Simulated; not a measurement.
DFT, PBE, plane waves, the program's default PAW files: cubic perovskite SrTiO3, atoms displaced (Sr8Ti8O24), 40 atoms. Basis and mesh were picked for this test and aren't claimed converged.

| Property | Result |
|---|---|
| cell | 7.81, 7.81, 7.81 Å; 90, 90, 90° |
| distance to the nearest atom | 1.87 to 2.71 Å |
| task | single point |
| k mesh | 2×2×2 |
| hamiltonian.xc | pbe |
| kind of files | paw |
| scf.occupations.method | fixed |
| scf.eigensolver.kind | davidson |
| output.forces | true |
| memory maximum (--max-ram) | 200GiB |
| accuracy | medium (default) |
| basis.precision | auto (default) |
| basis.xc_grid | 2 (default) |
| scf.mixing.algorithm | auto (default) |
| scf.mixing.preconditioner | auto (default) |
| scf.convergence.dr2_threshold | 4.7638e-07 (default) |
| scf.lower_state_search | light (default) |
| k-points after symmetry | 8 |
| bands at the start | 200 |
| electrons | 320 |
| plane waves at Γ | 9315 |
| cutoff (eV) | 420 |
| FFT grid | 54×54×54 |
| symmetry operations | 1 |

Machine: one whole node, Arm Neoverse V2, 96 cores on 1 socket, no SMT, 1 L3 cache group.

Run on 16 threads, it takes 7.1 s from launch to exit:

```bash
OMP_NUM_THREADS=16 DFT_TIMINGS=1 dft run --backend cpu --threads 16 --max-ram 200GiB --events-out run.ndjson --runs-dir run.runs --progress --plain run.yaml
```

From its output:

```
precision: basis.precision auto
Crystal: 40 atoms, lattice volume = 476.380 Å³
Basis set: ecut = 420 eV, 9315 PW (Γ), exchange–correlation on 108×108×108 points (8 copies of the dense FFT grid, shifted against one another)
Bands: 200, of which v1, the nominal top of the filled ones, is band 160 counted from 1 (159 counted from 0)
Symmetry: 1 space group operations
k-points: 8
Initial density: superposition of atomic densities (neutral atoms: chi_scale 0, normalization atom), corrected by the library's trained network
Initial wavefunctions: pseudopotential atomic-orbital guess
Eigensolver: davidson (7 slots)
Real-arithmetic eigensolve: used at every k-point from the start
Memory: 4.26 GiB modelled of 181.82 GiB budget (scf loop, 2 %)
Memory: 1.27 GiB modelled of 181.82 GiB budget (cold-start seed, 1 %)
Memory: 2.28 GiB modelled of 181.82 GiB budget (energy derivatives, 1 %)
preconditioner: auto → Resta
...
── phase timings ───────────────────────
phase                  total
diag                  6.256s
density               0.180s
forces                0.171s
complement_search     0.154s
potential             0.069s
xc_out                0.020s
mixing                0.009s
paw_out               0.006s
energy_assemble       0.001s
energy                0.001s
fermi                 0.000s
hubbard               0.000s
efg                   0.000s
work_function         0.000s
charged_cell          0.000s
Σ                     6.868s
```

Times are wall-clock medians of two to five runs, from launch to exit, with nothing else on the machine. Processes are pinned to neighbouring cores unless said otherwise. Build: release build for Arm (Neoverse V2), one process with threads. Other compilers and libraries give other times. Scratch files lie in a memory file system.

Q: Read the timing block: which change would cut the largest part, on the same cores and with the result kept within 1.0 meV/atom in energy, 10 meV/Å in forces (largest component)?

A: The largest part is band solves (diag), 88 % of the time from launch to exit. The iterations made 37108 applications of H to a band, on 8 k-points in 7 slots. One change that relieves it (others may too): going from scf.eigensolver.kind = davidson to scf.eigensolver.kind = auto (default), the fastest of the measured ones that keep the result: 7.1 s to 3.0 s (2.4× as fast). The largest move is in band solves (diag): 6.3 s to 2.2 s. The band solves carry the change: the iterations make 37108 against 24291 applications of H to a band, at 0.17 against 0.091 ms of diag time each. What the program resolved moves too: band solver from davidson to band_cg. Applications of H to a band go from 41432 to 24645. These two results differ by: energy under 0.001 meV/atom, forces (largest component) 0.061 meV/Å. Others tried: scf.eigensolver.kind = davidson, scf.eigensolver.max_subspace_factor = 2 (5.8 s); scf.eigensolver.kind = auto (default), scf.eigensolver.real_solve = false (6.3 s); scf.eigensolver.kind = davidson, scf.eigensolver.max_subspace_factor = 6 (7.0 s); scf.eigensolver.kind = davidson, scf.eigensolver.cushion = false (7.0 s); scf.eigensolver.kind = auto (default), scf.eigensolver.full_accuracy = true (9.5 s); scf.eigensolver.kind = davidson, scf.eigensolver.mixed_precision = true (39 s); scf.eigensolver.kind = auto (default), scf.eigensolver.mixed_precision = true (39 s).

Keys are those of the program.
